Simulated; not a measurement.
```yaml
crystal:
  lattice:
    - [16.50000, 0.00000, 0.00000]
    - [0.00000, 19.00000, 0.00000]
    - [0.00000, 0.00000, 2.65085]
  atoms:
    - { symbol: Rh, position: [0.34096, 0.50000, 0.00000] }
    - { symbol: Rh, position: [0.41657, 0.40211, 0.50000] }
    - { symbol: Rh, position: [0.41657, 0.59789, 0.50000] }
    - { symbol: Rh, position: [0.50000, 0.31047, 0.00000] }
    - { symbol: Rh, position: [0.50000, 0.50000, 0.00000] }
    - { symbol: Rh, position: [0.50000, 0.68953, 0.00000] }
    - { symbol: Rh, position: [0.58343, 0.40211, 0.50000] }
    - { symbol: Rh, position: [0.58343, 0.59789, 0.50000] }
    - { symbol: Rh, position: [0.65904, 0.50000, 0.00000] }
```

Level of theory: PBE (plane waves to 420 eV, PAW). Mesh 1×1×24. No spin polarisation, so a magnetic state wasn't tested. One-dimensional cell, images about 11 Å apart. A model structure. It keeps the symmetry and period of its start, so it need not be a minimum against all distortions. Buckling under compression is shut out by symmetry and the short period.

Question: Say what this body is, and give its properties.

Answer: Bare Rh wire along [110], 9 atoms a period. An idealised model, cut from the bulk lattice.
- largest distance between nuclei across the axis = 7.20 Å
- energy over the bulk Rh = +1049 meV/atom
- PBE gap = none (under 0.01 eV)
- crossings of the Fermi level between Γ and the zone edge (49 points) = 11, each for both spins (ideal conductance 11 × 2e²/h)
- work function (PBE) = 4.69 eV
- axial stiffness dF/dε = 188 nN
